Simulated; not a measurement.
**AlAs: alloy series**

The parent structure is AlAs in the zinc blende structure (space group F-43m, No. 216; a = 5.6780 Å).

The other end (x = 1) is InAs in the zinc blende structure (space group F-43m, No. 216): 28.50 Å³/atom, gap 0.08 eV.

In replaces a fraction x of Al; each row is one arrangement (x, atoms in the cell, starting space group or random), fully relaxed.

Level of theory: r2SCAN, no spin-orbit coupling.

```
In fraction x          volume per atom (Å³/atom)
---------------------  -------------------------
0                                         22.882
0.333 (Imm2, 6 atoms)                     24.553
0.5 (Cm, 8 atoms)                              ?
0.75 (I-42m, 8 atoms)                     26.914
0.75 (Pmm2, 8 atoms)                      26.934
1                                         28.501
```

Fit V(x) = (1 − x) V(0) + x V(1) − b x(1 − x) with the ends held (b = 0 is Vegard's rule) to the rows shown and predict the withheld row.

Least squares on the printed values gives b = 0.91 Å³/atom, against 25.692 Å³/atom from the straight line alone (largest residual 0.011 Å³/atom); this predicts 25.464 Å³/atom, and the run gives 25.469 Å³/atom, 0.005 higher.

Each cell is one ordered arrangement of few atoms, which overstates ordering effects compared with a random alloy. No phonon test of stability was made. The zero or small gap of InAs can change with the level of theory.
